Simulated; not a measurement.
# Several settings converged on a (001) slab of WSi2 (cut from a parent of space group no. 139; 6 atoms in the cell)

```
CELL_PARAMETERS angstrom
      3.20037     0.00000     0.00000
      0.00000     3.20037     0.00000
      0.00000     0.00000    20.47942
ATOMIC_POSITIONS crystal
  Si 0.50000 0.50000 0.65819
  Si 0.00000 0.00000 0.34181
  W  0.00000 0.00000 0.59530
  Si 0.00000 0.00000 0.46760
  Si 0.50000 0.50000 0.53240
  W  0.50000 0.50000 0.40470
```

Base method: PBE (plane waves, PAW).

Base settings: basis.ecutwfc = 30.9 Ry; kpoints.mp_grid.grid = 9 9 1; hamiltonian.xc = pbe; hamiltonian.pseudopotentials = {kind: paw} (the program's default PAW files); scf.occupations.method = gaussian; scf.occupations.width = 0.0073 Ry.

The count of work is k-points × plane waves × bands × iterations; it is no time. 

**The vacuum**

The mesh stays at the base's, so the ladder's end is converged at best in this setting alone.

Only quantities that move along the ladder and can be compared are tabulated.

```tsv
vacuum between outermost atoms (Å)	free energy less the last step's (meV/atom)	largest difference of a force vector from the last step's (eV/Å)	count of work / last
3.0	-78.59	0.399	0.26
4.0	-19.06	0.219	0.29
5.0	-5.23	0.066	0.31
6.0	-1.83	0.021	0.34
7.0	-0.63	0.007	0.37
8.0	-0.20	0.002	0.45
10.0	-0.02	0.000	0.45
12.0	0.00	0.000	0.50
14.0	0.00	0.000	0.56
17.0	0.00	0.000	0.64
20.0	0.00	0.000	0.73
25.0	0.00	0.000	0.86
30.0	0.00	0.000	1.0
```

Smallest vacuum between outermost atoms (Å) that holds the forces within 0.005 eV/Å of the last step, with all finer ones: 8.0; the step before is off by 0.007 eV/Å.

Smallest vacuum between outermost atoms (Å) that holds the free energy within 2 meV/atom of the last step, with all finer ones: 6.0, at 0.34 of the last step's count of work; the step before is off by 5.2 meV/atom.

**The plane-wave cutoff**

The mesh stays at the base's, so the ladder's end is converged at best in this setting alone.

Only quantities that move along the ladder and can be compared are tabulated.

```tsv
basis.ecutwfc	free energy less the last step's (meV/atom)	largest difference of a force vector from the last step's (eV/Å)	count of work / last
15.4 Ry	960.64	0.131	0.13
18.4 Ry	215.28	0.056	0.16
21.7 Ry	32.44	0.028	0.18
26.1 Ry	2.99	0.003	0.24
30.9 Ry	0.58	0.000	0.31
37.1 Ry	0.14	0.000	0.40
46.3 Ry	0.05	0.000	0.65
61.7 Ry	0.00	0.000	1.0
```

Coarsest basis.ecutwfc that holds the free energy within 5 meV/atom of the last step, with all finer ones: 26.1 Ry, at 0.24 of the last step's count of work; the step before is off by 32 meV/atom.

Coarsest basis.ecutwfc that holds the forces within 0.01 eV/Å of the last step, with all finer ones: 26.1 Ry, at 0.24 of the last step's count of work; the step before is off by 0.028 eV/Å.

On the base run: the starting cell has typed, rounded lattice constants, without a prior relaxation at this level. The slab is cut from that crystal, and its faces are unrelaxed. Its lattice was rescaled by up to half a per cent. Spin polarisation is off.

Left out of this page: 1 run of the series outside the window shown, repeating another row's setting, or not comparable.

Keys are those of the program.
